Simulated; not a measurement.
Results of PBE-D4 (PAW) for PbI2 (P6₃mc, No. 186).

Numerical settings: plane-wave cutoff 500 eV, scalar-relativistic PAW data made under PBE.

Computed at the level's own relaxed cell.

Give the computed volume per atom, equilibrium lattice constant a and lattice parameter c.


volume per atom: 41.78 Å³/atom
equilibrium lattice constant a: 4.547 Å
lattice parameter c: 13.998 Å

Spin–orbit coupling is not included; it can shift volumes and moduli of such heavy elements.

Cost on a shared machine: about 2.6 core-minutes (a rough figure).

The program is a first-principles code.
